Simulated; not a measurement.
Consider a 16-atom cell of (Ru,Re) started in the hexagonal close-packed structure, site fractions Ru 0.125, Re 0.875, short-range order -0.05 in the first shell of the mixed sites (0 is random, a negative value favours unlike neighbours), space group Cm at the end. Its relaxed structure:

```
CELL_PARAMETERS angstrom
     -0.00624    -4.76958    -4.42744
      0.00624     4.76958    -4.42744
      5.50737     0.00721     4.42744
ATOMIC_POSITIONS crystal
  Re 0.58581 0.41879 0.24954
  Re 0.20695 0.54208 0.99832
  Re 0.70625 0.04137 0.99832
  Re 0.33666 0.17099 0.75006
  Re 0.45712 0.78933 0.50000
  Re 0.96067 0.29288 0.50000
  Re 0.08075 0.91373 0.24954
  Re 0.82907 0.66340 0.75006
  Re 0.54435 0.21090 0.50525
  Re 0.16588 0.33245 0.24833
  Re 0.66609 0.83328 0.24936
  Re 0.29287 0.95799 0.00086
  Ru 0.41681 0.58316 0.74997
  Re 0.91790 0.08481 0.75271
  Re 0.04155 0.70750 0.49904
  Ru 0.79128 0.45734 0.99862
```

The mixing enthalpy is taken against the end members in the hexagonal close-packed type (the stable form of both Ru and Re), relaxed in the same cell and mesh.

Method: r2SCAN (plane waves to 500 eV, PAW). No spin–orbit coupling; the runs are not spin-polarised. Its k-point mesh 6×6×6, Fermi–Dirac width 0.05 eV.

```csv
end member,weight,volume per atom (Å³)
Ru,0.125,13.49
Re,0.875,14.70
```

### Question
Work out the alloy's volume and bond lengths from the relaxed structure above, compare its volume with Vegard's line, and predict its mixing enthalpy.

### Answer
- volume per atom: 14.54 Å³
- Re–Re bonds: 2.743 Å on average, from 2.686 to 2.778 (73)
- Re–Ru bonds: 2.727 Å on average, from 2.695 to 2.764 (22)
- Ru–Ru bonds: 2.748 Å on average, from 2.748 to 2.748 (1)
- mixing enthalpy per site of the mixed sublattice: -29 meV
- departure of the mean lattice parameter from Vegard's line: under 0.15 %, inside the noise of the relaxations
